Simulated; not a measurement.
```
CELL_PARAMETERS angstrom
      4.71731     0.00000     0.00000
      0.00000     4.71731     0.00000
      0.00000     0.00000     3.18482
ATOMIC_POSITIONS crystal
  Zn 0.00000 0.00000 0.00000
  Zn 0.50000 0.50000 0.50000
  F  0.30453 0.30453 0.00000
  F  0.80453 0.19547 0.50000
  F  0.19547 0.80453 0.50000
  F  0.69547 0.69547 0.00000
```

No spin polarisation.

All numbers come from PBEsol (plane waves to 420 eV, PAW, no spin-orbit coupling). Settings: 7×7×11 k-points, 0.05 eV Fermi–Dirac smearing.

Q: Predict the stress, valence-band top at Γ and gap character.

A: 
- Stress (xx, yy, zz, yz, xz, xy; compression positive): (-1.61, -1.61, -3.40, 0.00, 0.00, 0.00) GPa
- Valence-band top at Γ (three highest levels, from the VBM): 0.00, -0.31, -0.31 eV
- Gap character: direct at Γ

The cells carry an imposed strain or load. Stability against distortions was not tested. The cell was made from ZnF₂ in the rutile structure (space group P4_2/mnm, No. 136) by this change: uniaxial strain ε_zz = +1.80 %.

The program is a quantum-chemistry and plane-wave code.
